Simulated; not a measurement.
Input:

```yaml
crystal:
  lattice:
    - [0.05750, 3.08547, 3.08547]
    - [3.08547, 0.05750, 3.08547]
    - [3.08547, 3.08547, 0.05750]
  atoms:
    - { symbol: In, position: [0.75147, 0.75147, 0.75147] }
    - { symbol: As, position: [0.99853, 0.99853, 0.99853] }
```

Method: PBEsol, rigid bands (plane waves, PAW, scalar-relativistic). Condition of this run: uniaxial stress along [111] of -2 GPa (compression positive) (the target of the relaxation). Cell: cell and atoms relaxed with PBEsol, then loaded as said.

Task: Is this a good metal at this level?

Result: No. No gap is resolved, and few carriers conduct, as in a semimetal or a zero-gap semiconductor. N(E_F) = 0.0056 states/eV a cell at 300 K and the Drude plasma energy along each Cartesian axis is 0.21 eV, far under that of a simple or noble metal.

Unloaded InAs is a semiconductor in measurement; semilocal functionals such as PBEsol underestimate its gap or close it. Spin-orbit coupling is left out; it can open or close a small gap.
